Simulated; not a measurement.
Functionals compared on the (11-20) surface of wurtzite ZnO in its 1x1 cell (cut with top plane 2 O + 2 Zn, bottom plane 2 O + 2 Zn), outermost plane spacing 1.64 Å in the ideal cut, in the program (plane waves, PAW). The structure was relaxed with PBE; the other rows are single points on it, each with its references at the same level. Cutoff 420 eV (500 eV for r2SCAN). Ionisation potential less electron affinity is the bulk band gap; PBE's edges come from a band calculation, the others move with the bulk's levels on the slab's mesh. HSE06 used the coarser mesh 3x3x1.

Set-up: 32 atoms, O16Zn16, 11.5 Å thick at the start; mesh 5x5x1; 0.025 eV smearing; dipole correction on; all atoms relaxed; symmetry of the start imposed; no spin, no spin-orbit, no U. These notes are the PBE run's.

```
functional  surface energy (J/m²)  ionisation potential (eV)  electron affinity (eV)  rough cost of the single point
----------  ---------------------  -------------------------  ----------------------  ------------------------------
PBE                          0.88                       6.07                    5.33                               –
LDA                          1.13                       6.47                    5.80   around 4 core-minutes (rough)
PBEsol                       0.99                       6.13                    5.49          roughly 5 core-minutes
RPBE                         0.73                       5.91                    5.06          roughly 5 core-minutes
r2SCAN                        [?]                        [?]                     [?]          roughly 8 core-minutes
HSE06                        0.99                       7.15                    4.72  around 40 core-minutes (rough)
```

Q: Complete the blanks.

A: 
- r2SCAN, surface energy (J/m²): 1.11
- r2SCAN, ionisation potential (eV): 6.34
- r2SCAN, electron affinity (eV): 5.17

The program is a first-principles code.
